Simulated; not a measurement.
Starting geometry of a relaxation of a model of amorphous Si$_{12}$B$_{24}$N$_{40}$, as a machine-learned potential (CHGNet) left it. It is a model cell: composition and starting density were chosen by hand, and all elements were melted together.

```xyz
76
Lattice="9.7071 0.0000 0.0000 0.0000 9.7071 0.0000 0.0000 0.0000 9.7071" Properties=species:S:1:pos:R:3 pbc="T T T"
Si     5.0479     7.8355     3.4410
Si     2.9700     3.9928     0.5904
Si     9.5213     6.7080     2.4856
Si     8.4003     0.3681     8.8551
Si     2.8300     5.9187     2.5494
Si     3.5634     0.7025     3.5131
Si     9.6427     5.8011     7.7484
Si     2.6368     5.0926     7.0162
Si     5.0810     1.3609     6.3373
Si     2.1086     8.7209     2.4709
Si     0.5090     3.7958     2.2416
Si     5.2071     5.3557     1.8802
B      2.9253     9.2694     9.6217
B      4.2115     1.4506     0.9314
B      3.9591     7.1365     5.8898
B      3.9667     8.9381     5.6128
B      3.5762     2.7873     8.5198
B      1.2195     8.8439     9.4108
B      6.4445     3.7363     6.4984
B      7.1637     7.3538     1.7174
B      7.4196     6.3367     7.5181
B      8.2729     1.5703     2.6225
B      8.7546     6.9309     5.2080
B      2.1472     7.7225     7.3702
B      5.4986     5.9645     7.1032
B      8.4422     7.8734     9.5034
B      4.5859     0.6247     8.3316
B      7.9914     8.6796     3.3993
B      7.5024     5.4900     0.2305
B      0.3635     0.9360     3.2519
B      1.2285     3.8002     8.9437
B      8.5947     3.4399     8.8794
B      2.0548     4.0922     4.4395
B      7.5465     2.6854     0.6749
B      5.7050     2.5529     2.3473
B      6.2931     8.5510     7.9442
N      1.3136     3.6158     0.6632
N      8.6614     0.2644     3.2249
N      4.0603     1.8219     7.6463
N      1.8622     9.3202     0.9001
N      8.8314     7.5438     4.0129
N      6.6655     8.1858     2.8235
N      6.1973     7.1679     7.5087
N      4.9288     7.9233     5.1608
N      4.4322     6.2601     3.1518
N      2.0758     4.3339     3.0909
N      8.3874     2.0171     9.2652
N      9.2532     5.1011     2.4021
N      8.6338     6.4287     6.4608
N      2.6160     3.9308     8.3435
N      7.1143     2.0350     1.8866
N      8.2843     6.3269     8.8440
N      7.6456     4.0498     0.0988
N      2.8573     8.0631     6.1689
N      5.5243     3.8631     2.3741
N      6.2389     2.5426     5.9995
N      6.5426     4.9555     7.1145
N      6.5416     6.1835     1.0967
N      3.7612     8.8215     2.8782
N      4.0254     0.6354     5.1807
N      3.8989     2.6639     0.2135
N      5.4699     9.6645     7.4316
N      7.2651     8.8239     8.9681
N      9.5761     8.8558     9.0217
N      2.0575     4.2357     5.7138
N      8.5407     7.6338     1.3185
N      0.0023     4.0832     8.1868
N      2.3271     8.5722     8.5024
N      1.5322     6.3684     7.5450
N      1.5402     7.1071     2.5955
N      4.5352     1.5588     2.3491
N      4.1422     5.8880     6.6267
N      3.5813     5.4889     0.9980
N      9.5967     2.2513     2.7345
N      4.1714     0.2520     9.7055
N      1.7022     0.4396     3.4376
```

Level of theory: PBE, scalar-relativistic without spin-orbit coupling (plane waves to 420 eV, PAW). Sampling: the zone centre alone; Fermi-Dirac width 0.02 eV; no spin polarisation. The cell may change its shape at fixed volume.

Bonds are counted up to Si-Si 2.60 Å, Si-B 2.28 Å, Si-N 2.14 Å, B-B 1.97 Å, B-N 2.00 Å, N-N 1.70 Å. Two cations that share two anions don't count as bonded, nor two that share one unless they lie closer than Si-Si 2.38 Å, Si-B 2.09 Å, B-B 1.80 Å.

**Question.** What does the relaxation do?

**Answer.** The energy falls by 33 meV/atom in 34 steps, and the largest force component goes from 2.51 to 0.021 eV/Å. The calculation finished and met its thresholds. Stress components of up to 1.2 GPa stay. Mean coordination at one set of cut-offs (metal atoms count anions alone where O, N, F or Cl are present): Si 3.92 to 3.92, B 2.96 to 3.04, N 2.95 to 3.00. A later run seeded with moments lost them.

**Question.** How do the atoms move (Å, apart from the cell's own change and a common shift)?

**Answer.** 
```tsv
atom	dx	dy	dz
N48	-0.14	0.03	-0.64
B29	0.35	-0.17	0.51
B16	0.37	0.16	0.26
N55	0.11	-0.11	0.41
B33	-0.30	0.25	0.03
N62	-0.23	-0.11	-0.20
N65	-0.25	0.19	0.00
N54	0.26	0.09	0.15
N46	-0.30	0.06	0.01
Si12	0.06	-0.13	0.26
N60	0.21	0.12	-0.14
N58	0.09	-0.14	0.21
N61	0.19	0.02	-0.18
Si9	-0.01	0.23	-0.13
N41	-0.01	-0.23	-0.11
N73	0.08	-0.19	0.14
N56	0.10	0.18	0.07
B24	0.18	0.07	0.09
Si2	0.12	-0.04	-0.17
N47	-0.19	-0.01	-0.06
B19	0.05	0.11	0.15
Si11	-0.06	-0.01	-0.17
Si7	0.03	0.14	0.10
B28	0.01	-0.11	-0.14
N44	0.15	0.07	0.04
Si4	-0.11	0.03	0.12
N52	0.09	0.09	0.11
B14	0.09	-0.03	-0.14
N71	-0.09	0.01	-0.14
N75	0.14	0.03	-0.07
N57	0.01	0.05	0.15
B13	0.15	-0.05	0.01
N64	-0.06	0.14	-0.02
N51	-0.09	-0.11	-0.04
B27	-0.08	-0.01	-0.12
N63	-0.13	0.00	-0.05
B36	-0.12	-0.05	-0.05
Si3	-0.04	-0.02	-0.13
B17	0.04	-0.01	-0.12
B21	0.00	-0.03	0.12
B34	-0.10	-0.07	-0.03
N69	0.10	0.06	0.04
Si8	-0.06	0.07	-0.08
N72	0.01	-0.06	-0.10
N39	-0.03	0.02	-0.11
N70	0.00	-0.07	-0.09
N76	-0.03	-0.07	-0.09
N66	-0.04	0.11	0.00
B22	-0.07	-0.08	-0.01
N49	0.00	0.09	0.06
Si1	-0.02	-0.04	0.10
N67	-0.04	0.09	0.05
B20	-0.07	-0.06	0.05
N42	-0.04	-0.09	-0.02
N37	0.06	-0.07	-0.05
N40	0.08	-0.02	-0.06
N59	-0.03	-0.03	0.09
B32	-0.07	0.04	0.06
B15	0.08	0.05	0.02
Si5	-0.03	-0.07	-0.05
N38	-0.04	-0.07	0.04
N53	-0.03	-0.06	0.05
N74	-0.08	-0.01	0.00
N68	-0.01	0.01	0.08
N43	-0.01	-0.03	0.07
B18	-0.02	0.07	-0.02
B35	-0.03	-0.06	0.04
N45	-0.04	-0.03	0.04
B30	-0.03	-0.03	-0.04
Si6	0.00	-0.03	-0.05
B26	-0.04	0.00	-0.03
N50	0.03	0.01	-0.04
B23	-0.01	-0.04	0.00
B31	-0.03	0.00	-0.01
B25	-0.02	0.01	0.02
Si10	-0.01	-0.01	-0.02
```
